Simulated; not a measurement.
**K2Se, response to strain**

The reference is K2Se in the anti-fluorite structure (space group Fm-3m, No. 225; a = 7.610 Å). Axes: x, y, z lie along the cube axes.

Strains are applied to the cell and any free atomic positions relax; under biaxial strain the out-of-plane vector relaxes too.

Method: PBEsol (plane waves to 420 eV, PAW, scalar-relativistic without spin-orbit coupling).

| biaxial strain, plane normal [111], relaxed out of plane (%) | out-of-plane strain (%) |
|---|---|
| 0 | 0.00 |
| 0.42 | -0.31 |
| 0.83 | -0.67 |
| 1.25 | -1.00 |
| 1.67 | -1.36 |
| 2.08 | ? |
| 2.5 | -2.04 |

**Question.** Fit ε⊥ = −νε + γε² (strains in %) to the rows shown and predict the withheld row.

**Answer.** Least squares on the printed values gives ν = 0.79 (the biaxial Poisson response) and γ = -0.012 (largest residual 0.02 %); this predicts -1.69 %, and the run gives -1.70 %, in agreement.

No phonon test of stability was made.

The program is a first-principles code.
